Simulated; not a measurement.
Adsorption energy and surface dipole of H on the 1x1 (001) surface of tetragonal WSi2 (cut with top plane Si), one in a 2x2 cell, started at the site 'top Si', worked from the runs' numbers; total energies count from the potentials' own zero.

Level of theory: RPBE, at the PBE geometry (plane waves to 420 eV, PAW).

Set-up: 25 atoms, 6.4 Å thick at the start under the adsorbate (thin: gaps and levels are the slab's own); mesh 5x5x1; 0.1 eV smearing; dipole correction on; single point; on the structure that PBE left under its start's symmetry; no spin, no spin-orbit, no U, no dispersion correction. At the end it is bonded to Si. In PBE it is, or lies within 0.03 eV of, the lowest of the starts that converged; the order may differ at this level.

| quantity | value |
|---|---|
| slab with the adsorbate | -93414.812 eV |
| clean slab, same cell and mesh | -93398.249 eV |
| reference, ½ H2(g) | -16.036 eV |
| area of the cell | 41.71 Å² |
| change of the step from the bottom to the top vacuum level | 0.050 eV |

Question: What is the adsorption energy against this reference?

Answer: E(slab + adsorbate) − E(slab) − E(reference) = -0.53 eV, so in this state the adsorbate is more stable than in the reference, at a coverage of 2.40 a nm².
